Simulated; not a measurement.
```xyz
96
Lattice="21.457 0.000 0.000 10.281 15.172 -0.774 0.000 0.000 3.097" Properties=species:S:1:pos:R:3 pbc="T T T"
Si     2.717     0.126     1.599
C      2.713     2.011     1.611
Si     4.499     2.634     1.606
C      4.484     4.530     1.572
Si     0.036     0.133     0.095
C     21.489     2.002     0.107
Si     1.816     2.635     0.065
C     23.256     4.518     0.043
Si     3.576     5.155     0.013
C     24.989     7.047    -0.064
Si    22.352     5.138     1.591
C     22.317     7.022     1.527
Si     8.071     0.053     1.700
C      8.074     1.974     1.667
Si     9.858     2.615     1.703
C      9.863     4.537     1.664
Si     5.389     0.092     0.062
C      5.392     1.997     0.064
Si     7.183     2.622     0.100
C      7.179     4.539     0.054
Si     8.969     5.184     0.088
C      8.972     7.121     0.026
Si     6.266     5.165     1.581
C      6.230     7.067     1.500
Si     8.006     7.715     1.511
C      7.803     9.593     1.235
Si     9.394    10.435     0.895
C      9.426    12.261     0.942
Si     5.299     7.693    -0.084
C     26.615     9.587    -0.260
Si     6.889    10.243    -0.341
C     28.261    12.131    -0.475
Si     8.531    12.847    -0.592
C     29.980    14.706    -0.610
Si    27.351    12.758     1.070
C     27.319    14.641     1.013
Si    13.448     0.072     1.801
C     13.435     1.967     1.772
Si    15.221     2.596     1.774
C     15.220     4.482     1.792
Si    10.754     0.055     0.218
C     10.751     1.971     0.173
Si    12.541     2.599     0.217
C     12.548     4.502     0.225
Si    14.342     5.123     0.252
C     14.368     7.019     0.317
Si    11.664     5.142     1.771
C     11.690     7.049     1.835
Si    13.506     7.666     1.885
C     13.633     9.569     2.064
Si    14.543    10.208     0.541
C     14.707    12.108     0.739
Si    10.799     7.688     0.289
C     10.987     9.588     0.570
Si    11.917    10.241    -0.945
C     12.044    12.135    -0.761
Si    13.844    12.755    -0.794
C     13.872    14.651    -0.732
Si    11.208    12.819     0.816
C     11.211    14.685     0.853
Si    18.803     0.137     1.725
C     18.799     2.004     1.724
Si    20.591     2.615     1.667
C     20.583     4.480     1.665
Si    16.133     0.089     0.239
C     16.119     1.973     0.222
Si    17.901     2.614     0.187
C     17.896     4.484     0.205
Si    19.689     5.090     0.129
C     19.677     6.946     0.120
Si    17.006     5.105     1.770
C     17.009     6.975     1.822
Si    18.790     7.573     1.690
C     18.795     9.393     1.673
Si    20.387    10.156     1.315
C     20.202    12.041     1.041
Si    16.169     7.649     0.305
C     16.260     9.547     0.465
Si    17.215    10.167    -1.037
C     17.417    12.064    -0.774
Si    19.250    12.642    -0.565
C     19.247    14.573    -0.594
Si    16.528    12.710     0.775
C     16.551    14.618     0.839
Si    24.073     7.673     1.466
C     23.969     9.563     1.318
Si    25.705    10.217     1.266
C     25.596    12.106     1.123
Si    21.412     7.646    -0.027
C     21.331     9.533    -0.188
Si    23.059    10.189    -0.253
C     22.915    12.082    -0.434
Si    24.681    12.731    -0.443
C     24.638    14.622    -0.512
Si    21.983    12.701     1.083
C     21.947    14.604     1.013
```

Relaxed with PBE.

### Question
Which line defects does this cell hold, and where do they run?

### Answer
SiC (zinc blende, 3C), 30 degree partial dipole on the glide set: two lines along the third cell vector, Burgers vector (0.89, 0.00, 1.55) Å and its opposite, glide plane {111}, near (x, y) = (19, 11) Å and (10, 9) Å.
